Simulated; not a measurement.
A computed series for Cs2AgBiBr6: pressure series

The reference is Cs2AgBiBr6 (space group Fm-3m, No. 225).

```yaml
crystal:
  lattice:
    - [0.00000, 5.59369, 5.59369]
    - [5.59369, 0.00000, 5.59369]
    - [5.59369, 5.59369, 0.00000]
  atoms:
    - { symbol: Bi, position: [0.00000, 0.00000, 0.00000] }
    - { symbol: Ag, position: [0.50000, 0.50000, 0.50000] }
    - { symbol: Cs, position: [0.25000, 0.25000, 0.25000] }
    - { symbol: Cs, position: [0.75000, 0.75000, 0.75000] }
    - { symbol: Br, position: [0.25391, 0.74609, 0.25391] }
    - { symbol: Br, position: [0.25391, 0.74609, 0.74609] }
    - { symbol: Br, position: [0.74609, 0.25391, 0.74609] }
    - { symbol: Br, position: [0.74609, 0.25391, 0.25391] }
    - { symbol: Br, position: [0.25391, 0.25391, 0.74609] }
    - { symbol: Br, position: [0.74609, 0.74609, 0.25391] }
```

Cell and atoms are relaxed at each pressure.

Method: plane-wave PAW DFT at the PBEsol level (unnamed code 420 eV), no SOC.

| P (GPa) | V (Å³/atom) |
|---|---|
| -2.01 | 38.760 |
| -1.01 | 36.526 |
| 0.30 | 34.618 |
| 0.70 | 34.152 |
| 1.50 | 33.325 |
| 2.99 | 32.053 |
| 5.00 | 30.699 |
| 7.50 | 29.376 |
| 10.00 | 28.309 |

### Question
Fit a third-order Birch–Murnaghan equation of state.

### Answer
Least squares on P(V) = (3B₀/2)[(V₀/V)^(7/3) − (V₀/V)^(5/3)]·[1 + (3/4)(B₀′ − 4)((V₀/V)^(2/3) − 1)] gives V₀ = 35.02 Å³/atom, B₀ = 26 GPa and B₀′ = 5.4.

Between the base and pressure 3 GPa the gap moves from 1.10 eV to 0.94 eV, a mean slope of -52 meV/GPa.

With Bi present, leaving out spin-orbit coupling can change the band edges. Load acts through the strain it causes; cell and atoms are relaxed under it. Whether these cells are dynamically stable was not tested. No other phases were tried under pressure.
